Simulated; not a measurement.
The starting structures come from a database of crystals and need not be the phases stable at ambient conditions.

 Where the default PAW files enter, the runs use the earlier of the program's two default sets.

Data:

```
CELL_PARAMETERS angstrom
      3.80832     0.00000     0.00000
     -1.90416     3.29810     0.00000
      0.00000     0.00000    43.62514
ATOMIC_POSITIONS crystal
  Zn 0.00000 0.00000 0.14290
  Zn 0.66667 0.33333 0.07150
  Zn 0.00000 0.00000 0.57140
  Zn 0.33333 0.66667 0.21430
  Zn 0.33333 0.66667 0.78570
  Zn 0.66667 0.33333 0.64290
  Zn 0.66667 0.33333 0.42870
  Zn 0.00000 0.00000 0.85720
  Zn 0.66667 0.33333 0.92860
  Zn 0.00000 0.00000 0.71440
  Zn 0.66667 0.33333 0.28570
  Zn 0.00000 0.00000 0.35720
  Zn 0.33333 0.66667 0.00000
  Zn 0.33333 0.66667 0.50000
  S  0.33333 0.66667 0.55350
  S  0.66667 0.33333 0.48210
  S  0.00000 0.00000 0.19640
  S  0.66667 0.33333 0.33920
  S  0.00000 0.00000 0.91070
  S  0.33333 0.66667 0.83930
  S  0.00000 0.00000 0.76780
  S  0.33333 0.66667 0.26780
  S  0.66667 0.33333 0.69650
  S  0.00000 0.00000 0.41070
  S  0.33333 0.66667 0.05360
  S  0.00000 0.00000 0.62490
  S  0.66667 0.33333 0.98210
  S  0.66667 0.33333 0.12500
```

Space group of this cell: P3m1. The cell is taken as given.

All values below come from r2SCAN (plane waves, PAW).

The current runs along the normal of the first two printed vectors; no spin-orbit coupling. Scaled by the factor s: the length along the current (ions clamped). Meshes 12×12×1 and 12×12 across the current in all rows.

```json
[
 {"s": "0.97", "mean pressure (GPa)": "2.7", "slowest mid-gap decay constant κ (1/Å)": "?"},
 {"s": "1.00", "mean pressure (GPa)": "0.1", "slowest mid-gap decay constant κ (1/Å)": "0.174"},
 {"s": "1.03", "mean pressure (GPa)": "-2.0", "slowest mid-gap decay constant κ (1/Å)": "0.164"}
]
```

Problem. Take the slope of the slowest mid-gap decay constant κ against ln s from the two given rows, extrapolate to s = 0.97, and say what the run there gives.

Solution. Slope = (0.164 − 0.174) / ln 1.03 = -0.338 1/Å. The line gives 0.174 + (-0.338) × ln 0.97 = 0.184 1/Å. The run gives 0.184 1/Å, as the line does.
